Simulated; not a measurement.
A structure of Bi2Se3 on Bi2Se3 (facing Se atop Se, which symmetry holds and which is mostly a maximum against sliding) off equilibrium:

```
CELL_PARAMETERS angstrom
      4.12556     0.00000     0.00000
     -2.06278     3.57284     0.00000
      0.00000     0.00000    35.90000
ATOMIC_POSITIONS crystal
  Se 0.33333 0.66667 0.25070
  Bi 0.66667 0.33333 0.29805
  Se 0.00000 0.00000 0.35376
  Bi 0.33333 0.66667 0.40947
  Se 0.66667 0.33333 0.45682
  Se 0.66667 0.33333 0.54318
  Bi 0.33333 0.66667 0.59053
  Se 0.00000 0.00000 0.64624
  Bi 0.66667 0.33333 0.70195
  Se 0.33333 0.66667 0.74930
```

Computed with PBE+D3(BJ) (plane waves to 420 eV, PAW). Scalar-relativistic, without spin–orbit coupling. Its k-point mesh 9×9×1, Fermi–Dirac width 0.01 eV. A dipole correction is on.

Question: What forces act on the atoms (eV/Å, in the order given)?

Answer: 
| atom | Fx | Fy | Fz |
|---|---|---|---|
| Se1 | 0.000 | 0.000 | 0.811 |
| Bi2 | 0.000 | 0.000 | -0.479 |
| Se3 | 0.000 | 0.000 | 0.027 |
| Bi4 | 0.000 | 0.000 | 0.289 |
| Se5 | 0.000 | 0.000 | -0.916 |
| Se6 | 0.000 | 0.000 | 0.916 |
| Bi7 | 0.000 | 0.000 | -0.288 |
| Se8 | 0.000 | 0.000 | -0.027 |
| Bi9 | 0.000 | 0.000 | 0.480 |
| Se10 | 0.000 | 0.000 | -0.811 |
